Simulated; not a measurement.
zincblende GaN (F-43m), uniaxial stress along [111]: does the functional matter?

GaN is taken in the cubic space group F-43m (No. 216), the zinc blende structure, Pearson symbol cF8. Cell: a = 4.4981 Å, b = 4.4981 Å, c = 4.4981 Å, α = 90.00°, β = 90.00°, γ = 90.00°. Ga on 4a has 4 N at 1.948 Å (tetrahedral). N on 4d sees 4 Ga at 1.948 Å (tetrahedral). (Neighbours: up to the widest gap in distance over summed covalent radii, below 1.35, at either atom; cation-cation and far metal-metal contacts left out.)
(The calculation used a cell of 2 atoms; values per cell refer to that cell.)

One set of cells (cell and atoms relaxed with PBEsol, then loaded; compression positive), bands by the program at 2 levels. SOC is spin-orbit coupling.

```csv
Level,gap at -20.00 GPa (eV),gap unloaded (eV),gap at 12.00 GPa (eV)
PBE+SOC,1.227,1.752,1.673
r2SCAN+SOC,1.617,2.166,2.089
```

### Question
Which carries over between levels, the gap or its change?

### Answer
Changes against zero load: PBE+SOC -0.525 and -0.079 eV; r2SCAN+SOC -0.549 and -0.077 eV. The unloaded gaps spread over 0.414 eV and the shifts over 0.024 eV, so the levels agree better on the shift. Adding the shifts of PBE+SOC to the unloaded gap of r2SCAN+SOC gives 1.641 and 2.087 eV, against 1.617 and 2.089 eV computed.

 Gaps are resolved to about 0.01 eV; the mean electron masses of the levels agree within half at each load. Every relaxation keeps the zincblende phase, so a transition, a distortion that breaks the symmetry or fracture can't show.

GaN (F-43m) is not the form stable at room temperature and pressure; it is a metastable, high-pressure, high- or low-temperature or hypothetical form.
